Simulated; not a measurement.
Starting structure for C on the 1x1 (111) surface of fcc Cu, one in a 2x1 cell, started at the site 'top Cu'.

```xyz
9
Lattice="5.1336 0.0000 0.0000 -1.2834 2.2229 0.0000 0.0000 0.0000 25.5000" Properties=species:S:1:pos:R:3 pbc="T T T"
Cu     0.0000     1.4819     9.6433
Cu     2.5668     1.4819     9.6433
Cu     1.2834     0.7410    11.7147
Cu     3.8502     0.7410    11.7147
Cu     0.0000     0.0000    13.7853
Cu     2.5668     0.0000    13.7853
Cu     0.0000     1.4819    15.8567
Cu     2.5668     1.4819    15.8567
C      0.0000     1.4819    17.9967
```

These are PBE (plane waves to 420 eV, PAW) values and carry that method's errors.

Set-up: 9 atoms, 6.2 Å thick at the start under the adsorbate (thin: gaps and levels are the slab's own); mesh 6x12x1; 0.1 eV smearing; dipole correction on; 4 atoms held, the rest relaxed; start symmetry kept, larger cells not searched; spin-polarised, no spin-orbit, no U, no dispersion correction. Held atoms (counted from 1): 1, 2, 3, 4.

Q: Which atoms move most when this structure relaxes, how far, and what energy is gained?

A: the energy falls by 1.78 eV. At the end it is bonded to 3 Cu. In PBE it is, or lies within 0.03 eV of, the lowest of the starts that converged. Moves over a fifth of the largest (Å, atoms counted from 1):

```tsv
atom	Δx	Δy	Δz
C9	-1.23	-0.71	-0.95
```

Path of the relaxation:

```tsv
step	E − E_final (eV)	largest force component (eV/Å)
1	1.781	2.083
3	1.290	1.659
4	1.193	0.452
6	0.853	0.937
8	0.210	0.878
10	0.025	0.199
11	0.002	0.032
13	0.000	0.013
```
